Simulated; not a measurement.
Surface: Si(100) 2x1 dimer surface, one row of 4 dimers, 5 layers, bottom layer H-capped and fixed, every top atom capped by H; cell 7.7 x 15.3 Å; two neighbouring H replaced by OH; about 5 Å thick over the host's atoms, 24 atoms held; the lower dihydride is canted and the layers over it are shifted sideways by a few tenths of an Å, alike in all states. All values below come from PBE-D3(BJ) (plane waves to 420 eV, PAW). Sampling: 2x1x1 k points. The slab states were run without spin polarisation. Results hold for this slab, coverage and mesh. All energies are electronic energies at 0 K, without vibrations. Each state was relaxed from one prepared geometry.

One H2O a cell is brought to the surface left by an earlier step (TMG exchanges a ligand with a surface O-H group and alkane forms), after CH4 has left. Relaxed result near the molecule:

```csv
atom,x (Å),y (Å),z (Å)
H(30),8.812,4.500,8.994
H(31),4.608,4.469,9.004
H(60),8.818,12.156,9.013
H(61),4.600,12.152,9.007
O(62),4.540,8.259,9.220
O(64),8.701,8.246,9.159
H(65),8.685,7.344,9.520
Ga(a0),5.963,8.486,10.450
C(a5),6.600,10.330,10.531
H(a6),5.821,10.983,10.941
H(a7),7.506,10.408,11.143
H(a8),6.844,10.669,9.516
C(a9),6.602,6.700,10.989
H(a10),7.505,6.752,11.612
H(a11),5.832,6.154,11.550
H(a12),6.819,6.103,10.091
O(b0),4.089,8.670,11.758
H(b1),3.613,8.564,10.898
H(b2),3.899,7.858,12.255
```

### Question
What is the adsorption energy against the free H2O and the slab before, and how much of it is dispersion?

### Answer
-0.43 eV (negative: bound); the D3 term gives -0.11 eV of it. Bonds to the surface: Ga(a0)-O(b0) 2.29 Å.

Here TMG is trimethylgallium.
